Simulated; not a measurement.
Here is the system:

```xyz
2
Lattice="-0.0530 2.4760 2.4760 2.4760 -0.0530 2.4760 2.4760 2.4760 -0.0530" Properties=species:S:1:pos:R:3 pbc="T T T"
Sn    -0.0083    -0.0083    -0.0083
C      1.2331     1.2331     1.2331
```

These are PBE with spin-orbit coupling, rigid bands (plane waves, PAW) values and carry that method's errors. Condition of this run: uniaxial stress along [111] of 7.5 GPa (compression positive) (the target of the relaxation). Geometry: cell and atoms relaxed with PBEsol, then loaded as said.

Problem. Predict the hole conductivity mass (n e² τ/σ) of dilute holes at 300 K, with σ averaged over directions. Is it the same along [111] and across it?

Solution. 0.36 mₑ from the averaged σ. It is not the same: holes are much lighter along [111] than across it.

Problem. What conductivity effective mass do dilute electrons have at 300 K, again with σ averaged over directions?

Solution. 0.102 mₑ.

Problem. And the band gap?

Solution. 0.73 eV at this level; semilocal functionals usually fall short of the measured gap.

Rigid bands, one relaxation time for all states, no polarons. Geometry: cell and atoms relaxed with PBEsol.

Computed structure with no diffraction record at hand here (it may be known, metastable or hypothetical): SnC (R3m).
